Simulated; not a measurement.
# Rh: response to strain

Start from Rh in the fcc (Cu type) structure (space group Fm-3m, No. 225; a = 3.8322 Å; relaxed with 0.1 eV smearing). Axes: x, y, z lie along the cube axes.

Strains are applied to the cell and any free atomic positions relax; under biaxial strain the out-of-plane vector relaxes too.

Method: PBE (PAW; 420 eV plane waves; no spin-orbit coupling), earlier PAW set.

Notes on the quantities. energy relative to the base: free energy F; pressure: mean of the normal stresses, compression positive.

```csv
variant,energy relative to the base,space group,pressure,volume per atom
base,0 meV/atom,Fm-3m (No. 225),0.0 GPa,14.07 Å³
"biaxial strain −1.13 %, plane normal [001], relaxed out of plane",+5.0 meV/atom,I4/mmm (No. 139),3.4 GPa,13.89 Å³
"biaxial strain +4.57 %, plane normal [111], relaxed out of plane",+85 meV/atom,R-3m (No. 166),-12.6 GPa,15.02 Å³
isotropic strain −2.65 %,+79 meV/atom,Fm-3m (No. 225),25.3 GPa,12.98 Å³
uniaxial strain ε_xx = −1.92 %,+6.8 meV/atom,I4/mmm (No. 139),5.2 GPa,13.80 Å³
```

No phonon test of stability was made. All final runs are without spin polarisation. Rh lies near a magnetic instability that expansion can trigger; it was not tested.
